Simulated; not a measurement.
A structure of silicene on silicene on silicene (facing atoms over hollows or bridges; silicene a predicted or substrate-bound sheet, here free) off equilibrium:

```xyz
6
Lattice="3.8471 0.0000 0.0000 -1.9235 3.3317 0.0000 0.0000 0.0000 26.0200" Properties=species:S:1:pos:R:3 pbc="T T T"
Si     0.0000     2.2211     9.0000
Si     1.9235     1.1106     9.4400
Si     0.0000     0.0000    12.7900
Si     1.9235     1.1106    13.2300
Si     0.0000     2.2211    16.5800
Si     1.9235     1.1106    17.0200
```

Calculation: PBE+D3(BJ) (plane waves to 420 eV, PAW). Scalar-relativistic, without spin–orbit coupling. Its k-point mesh 12×12×1, Fermi–Dirac width 0.05 eV. A dipole correction is on.

**Question.** What forces act on the atoms (eV/Å, in the order given)?

**Answer.** 
```tsv
atom	Fx	Fy	Fz
Si1	0.000	0.000	-0.103
Si2	0.000	0.000	0.376
Si3	0.000	0.000	-0.284
Si4	0.000	0.000	0.286
Si5	0.000	0.000	-0.260
Si6	0.000	0.000	-0.014
```
